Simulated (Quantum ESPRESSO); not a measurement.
Input and output of a self-consistent single point for Al2Pd (Fm-3m, 3 atoms in the cell) (Quantum ESPRESSO).

Level of theory: PBEsol, spin-orbit coupling, PseudoDojo fully relativistic norm-conserving (PBESOL) pseudopotentials (plane waves; Quantum ESPRESSO 7.5).

```
CELL_PARAMETERS angstrom
     -2.94954     0.00000     2.94954
      0.00000     2.94954     2.94954
     -2.94954     2.94954     0.00000
ATOMIC_POSITIONS crystal
  Al 0.25000 0.25000 0.25000
  Al 0.75000 0.75000 0.75000
  Pd 0.00000 0.00000 0.00000
```

Reference input (self-consistent single point, DFT, PBEsol, plane waves, PseudoDojo standard norm-conserving (PBESOL) pseudopotentials): ecutwfc = 85 Ry; occupations = smearing; smearing = gauss; degauss = 0.0099958 Ry; potentials = {Al: Al.upf, Pd: Pd.upf}; K_POINTS = automatic 7 7 7 0 0 0; conv_thr = 1e-10 Ry; mixing_beta = 0.4. This run's input differs from it in these lines:

```diff
@@ -16,2 +16,4 @@
   degauss = 0.0099958,
+  noncolin = .true.,
+  lspinorb = .true.,
 /
```

Its files differ too (potentials: PseudoDojo fully relativistic norm-conserving (PBESOL)).

Output, abridged:

```
     Self-consistent Calculation

     iteration #  1     ecut=    85.00 Ry     beta= 0.40

     total energy              =    -278.61113314 Ry
     estimated scf accuracy    <       1.26919964 Ry

     iteration #  2     ecut=    85.00 Ry     beta= 0.40

     total energy              =    -279.03568327 Ry
     estimated scf accuracy    <       0.70345705 Ry

     iteration #  3     ecut=    85.00 Ry     beta= 0.40

     total energy              =    -279.10269705 Ry
     estimated scf accuracy    <       0.02677905 Ry

   [... 9 blocks of this kind left out ...]

     iteration # 13     ecut=    85.00 Ry     beta= 0.40

     total energy              =    -279.11523906 Ry
     estimated scf accuracy    <          3.7E-10 Ry

     iteration # 14     ecut=    85.00 Ry     beta= 0.40
     End of self-consistent calculation

     the Fermi energy is    10.3312 ev

!    total energy              =    -279.11523906 Ry
     estimated scf accuracy    <          4.9E-11 Ry
     smearing contrib. (-TS)   =      -0.00167262 Ry
     internal energy E=F+TS    =    -279.11356645 Ry

     convergence has been achieved in  14 iterations

     Forces acting on atoms (cartesian axes, Ry/au):

     atom    1 type  1   force =     0.00000000    0.00000000    0.00000000
   [... zero for the other atoms too ...]

     Total force =     0.000000     Total SCF correction =     0.000000

          total   stress  (Ry/bohr**3)                   (kbar)     P=       -6.25
  -0.00004248  -0.00000000  -0.00000000           -6.25       -0.00       -0.00
  -0.00000000  -0.00004248   0.00000000           -0.00       -6.25        0.00
  -0.00000000   0.00000000  -0.00004248           -0.00        0.00       -6.25

   JOB DONE.
```

The run converged in 14 iterations. Against the reference run the pressure moves little (-0.65 to -0.62 GPa).

The starting cell comes from a database of computed structures (which also holds hypothetical and non-ambient phases and stackings), without a prior relaxation at this level.

Cost on one core of a shared machine: a few minutes.
